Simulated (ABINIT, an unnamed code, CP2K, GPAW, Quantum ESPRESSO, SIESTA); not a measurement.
## One structure in several programs: WSi₂ (P1, 3 atoms in the cell)

Self-consistent single point.

```
CELL_PARAMETERS angstrom
     -1.60500     1.60500     3.91500
      1.60500    -1.60500     3.91500
      1.60500     1.60500    -3.91500
ATOMIC_POSITIONS crystal
  Si 0.66697 0.68321 0.02534
  Si 0.36399 0.30300 0.97961
  W  0.96903 0.01378 0.99505
```

Shared settings, as the unnamed code writes them: kpoints.mp_grid.grid = 7 7 9; scf.occupations.method = gaussian; scf.occupations.width = 0.136 eV. Potentials and cutoffs stand in the table.

```
code                                                                                                                                 model  pressure (GPa)  largest force (eV/Å)       cutoff
----------------  ------------------------------------------------------------------------------------------------------------------------  --------------  --------------------  -----------
Quantum ESPRESSO                                                                       LDA (PZ), GBRV 1.5 ultrasoft (LDA) pseudopotentials           -0.95                 2.940        40 Ry
ABINIT                                                     LDA (PW92), norm-conserving pseudopotentials (PseudoDojo nc-sr-04 LDA standard)           -0.30                 2.898        70 Ry
GPAW                                                                         LDA (Perdew-Wang 92), GPAW PAW datasets LDA (gpaw-data 1.0.1)            0.83                 2.945       550 eV
SIESTA            LDA PW92, numerical atomic orbitals TZP, PseudoDojo LDA standard norm-conserving potentials (rewritten from UPF to PSML)            0.33                 2.931  grid 300 Ry
CP2K                                                  LDA (Pade form), GPW, DZVP-MOLOPT-SR-GTH basis, GTH-PADE potentials (GTH_POTENTIALS)          -13.58                 2.504  grid 500 Ry
unnamed                                                                                        LDA (PW92), default PAW files made with PBE            0.24                 2.923       420 eV
```

Size of the force on each atom (eV/Å): Sizes of forces hide their directions.

| code | Si1 | Si2 | W3 |
|---|---|---|---|
| Quantum ESPRESSO | 0.636 | 2.940 | 2.615 |
| ABINIT | 0.625 | 2.898 | 2.580 |
| GPAW | 0.643 | 2.945 | 2.607 |
| SIESTA | 0.636 | 2.931 | 2.587 |
| CP2K | 0.526 | 2.504 | 2.217 |
| unnamed code | 0.632 | 2.923 | 2.600 |

On the unnamed code's run: spin-orbit coupling is off. Spin polarisation is off.

The spread over the programs that give each value: pressure within 14.41 GPa; largest force within 0.441 eV/Å.

SIESTA and CP2K use small atom-centred bases, whose incompleteness enters pressures, forces and empty levels differently from a plane-wave cutoff. The unnamed code's pressure is given at a fixed set of plane waves, as the other plane-wave codes print theirs; with its correction for the finite basis it is 0.29 GPa. The same LDA comes in different parametrisations, which differ slightly. In the pressure, CP2K (by 13.55) lies more than 1 GPa from the median of the plane-wave programs. In the force vectors, CP2K (by 0.460) lies more than 0.08 eV/Å from the median of the plane-wave programs.

The starting cell has typed, rounded lattice constants, without a prior relaxation at this level. Its atoms were displaced at random from the sites of space group no. 139.

Keys are those of the unnamed code.
